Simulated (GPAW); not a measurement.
Input and output of a self-consistent single point for C (P-1, 2 atoms in the cell) (GPAW).

Level of theory: PBE, GPAW PAW datasets PBE (gpaw-data 1.0.1) (plane waves; GPAW 25.7.0).

```
C
1.0
    2.18163     0.00000     0.00000
   -1.09082     1.88935     0.00000
    0.00000     0.00000     3.54209
C
2
Direct
  0.30803   0.63514   0.24424
  0.69197   0.36486   0.75575
```

Reference input (self-consistent single point, DFT PBE, plane waves, GPAW PAW datasets PBE (gpaw-data 1.0.1)): mode = pw; ecut = 900 eV; xc = PBE; kpts = 10 10 6; mesh shift (steps) = 0 0 0; occupations.name = fermi-dirac; occupations.width = 0.1 eV; nbands = -10; symmetry.symmorphic = false; symmetry.tolerance = 0.0005; maxiter = 100. This run's input differs from it in these lines:

```diff
@@ -14,4 +14,4 @@
             xc='PBE',
-            kpts={'size': (10, 10, 6), 'gamma': True},
-            occupations=FermiDirac(0.1),
+            kpts={'size': (16, 16, 9), 'gamma': True},
+            occupations=FermiDirac(0.03),
             nbands=-10,
```

The program printed (abridged):

```
     iter     time        total  log10-change:
                         energy   eigst   dens
iter:   1 --:--:--    -9.509505
iter:   2 --:--:--    -9.510137   -2.81  -1.62
iter:   3 --:--:--    -9.508561c  -3.21  -1.64
iter:   4 --:--:--    -9.509152c  -4.28  -2.21
iter:   5 --:--:--    -9.509022c  -4.94  -2.44
iter:   6 --:--:--    -9.509068c  -6.02  -2.84
iter:   7 --:--:--    -9.509027c  -5.39  -2.92
iter:   8 --:--:--    -9.509026c  -6.50  -3.69
iter:   9 --:--:--    -9.509026c  -7.92c -4.05c
Converged after 9 iterations.

Dipole moment: (-0.000000, -0.000000, -0.000000) |e|*Ang

Energy contributions relative to reference atoms: (reference = -2055.256231)

Kinetic:         +5.609316
Potential:       -5.447834
External:        +0.000000
XC:              -9.717792
Entropy (-ST):   -0.001710
Local:           +0.048140
SIC:             +0.000000
--------------------------
Free energy:     -9.509881
Extrapolated:    -9.509026

Showing only first 2 kpts
 Kpt  Band  Eigenvalues  Occupancy
  0     2      0.83422    2.00000
  0     3     15.27849    0.00000
  0     4     15.90994    0.00000
  0     5     16.93220    0.00000

  1     2      2.68450    2.00000
  1     3     15.34052    0.00000
  1     4     15.94159    0.00000
  1     5     16.90631    0.00000

Fermi level: 9.31170

No gap
No difference between direct/indirect transitions
Energy (eV): -9.509026

Forces in eV/Ang:
  0 C    -0.33629   -0.49213   -0.32084
  1 C     0.33629    0.49213    0.32084

Stress tensor:
     0.068310     0.005490     0.000135
     0.005490     0.040636    -0.004127
     0.000135    -0.004127     0.033418
Stress (GPa, Voigt): [10.9445  6.5106  5.3541 -0.6612  0.0217  0.8796]
```

The run converged in 9 iterations. GPAW prints stress with tension positive. Against the reference run the free energy goes up by 8.9 meV/atom and the largest force goes from 0.715 to 0.677 eV/Å.

The starting cell was generated: these elements placed on a structure prototype, without a prior relaxation; it need not be a known phase or ordering of this composition. Its atoms were displaced at random from the sites of space group no. 194.

Cost on one core of a shared machine: roughly 5 min.
